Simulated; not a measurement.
## Ga(As,N,Bi): Bi3Ga8As2N3

A 16-atom cell of Ga(As,N,Bi) started in the zinc blende structure, site fractions As 0.250, N 0.375, Bi 0.375, short-range order -0.14 among the nearest mixed sites of the first mixed sublattice (0 is random, a negative value favours unlike neighbours), space group P1 at the end, its cell sheared by up to 10° against the end member's.

Methods: PBE (plane waves to 420 eV, PAW); PBE with spin-orbit coupling (plane waves to 420 eV, PAW). Geometries and values that name no level are of the first. Values not marked SOC have no spin–orbit coupling. Its k-point mesh 4×4×4, Fermi–Dirac width 0.01 eV.

The volume per atom is 22.58 Å³ and the Bi–Ga bonds (within 1.22 times the sum of covalent radii) is 2.924 Å on average, from 2.774 to 3.147 (12). The Ga–N bonds (within 1.22 times the sum of covalent radii) comes out as 2.017 Å on average, from 1.877 to 2.181 (11). The As–Ga bonds (within 1.22 times the sum of covalent radii) is 2.505 Å on average, from 2.385 to 2.598 (8), the check of the structure type is not passed: over a tenth of the atoms count other neighbours than the ideal type within 1.2 times their shortest bond (scaled by covalent radii), so no mixing enthalpy is given and the PBE gap over the mesh and listed points off it comes out as closed or nearly so. The PBE+SOC gap over the mesh and listed points off it comes out as closed or nearly so.

```xyz
16
Lattice="-0.8990 6.1775 5.5739 5.5730 -0.2969 5.0496 5.2776 5.2780 -0.0012" Properties=species:S:1:pos:R:3 pbc="T T T"
Ga     0.4699    -0.0937     0.3659
Ga     2.7324     2.1702     0.3674
Ga     3.1043    -0.4632     2.1019
Ga     5.8014     2.1213     1.4707
Ga    -1.1907     3.8335     2.9284
Ga     1.7603     6.1605     2.4329
Ga     2.2710     3.0669     5.4037
Ga     4.8505     5.6493     5.4030
N      1.9158     0.7238     1.2632
Bi     3.7000     4.2204     2.0249
Bi     4.2477     1.3640     4.0998
Bi     6.5561     3.6749     4.1016
As     0.6851     4.6830     4.1314
As     3.2341     7.2370     4.1320
N      3.4231     4.4952     6.5818
N      6.2108     6.9863     6.3448
```
